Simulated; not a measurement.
Consider YN in the rock salt structure (space group Fm-3m, No. 225; a = 4.896 Å). Axes: x, y, z lie along the cube axes.

Structures relaxed with the program, r2SCAN, PAW, cutoff 500 eV, scalar-relativistic without spin-orbit coupling.

Base:

Simulated powder pattern, Cu Kα1, λ = 1.54056 Å (kinematic, ideal powder, no thermal factors, no anomalous dispersion; the 14 strongest lines at most, above 2 %, up to 2θ = 90°):

```csv
2θ (°),I/Imax (%),hkl
31.63,100,(111)
36.68,93,(200)
52.85,61,(220)
62.91,45,(311)
66.05,20,(222)
78.01,9.3,(400)
86.60,20,(331)
89.44,28,(420)
```

Perturbation: tensile biaxial strain of 2.24 % in the plane normal to [001], as in epitaxy on a mismatched substrate; the out-of-plane cell vector and the atoms relax.

Task: Where do the lines fall after the change?

Result: 
Simulated powder pattern, Cu Kα1, λ = 1.54056 Å (kinematic, ideal powder, no thermal factors, no anomalous dispersion; the 14 strongest lines at most, above 2 %, up to 2θ = 90°):

| 2θ (°) | d (Å) | I/Imax (%) | hkl |
|---|---|---|---|
| 31.28 | 2.857 | 100 | (111) |
| 35.85 | 2.503 | 64 | (200) |
| 37.11 | 2.421 | 29 | (002) |
| 51.61 | 1.770 | 21 | (220) |
| 52.55 | 1.740 | 41 | (202) |
| 61.59 | 1.504 | 31 | (311) |
| 63.28 | 1.468 | 14 | (113) |
| 65.25 | 1.429 | 20 | (222) |
| 75.99 | 1.251 | 6.5 | (400) |
| 84.44 | 1.146 | 6.7 | (331) |
| 85.94 | 1.130 | 13 | (313) |
| 86.98 | 1.119 | 9.4 | (420) |
| 87.73 | 1.112 | 9.2 | (402) |
| 89.96 | 1.090 | 8.8 | (204) |

The indices refer to the base's conventional cell; one index is shown for lines that coincide. The space group is now I4/mmm (No. 139).

Whether these cells are dynamically stable was not tested.
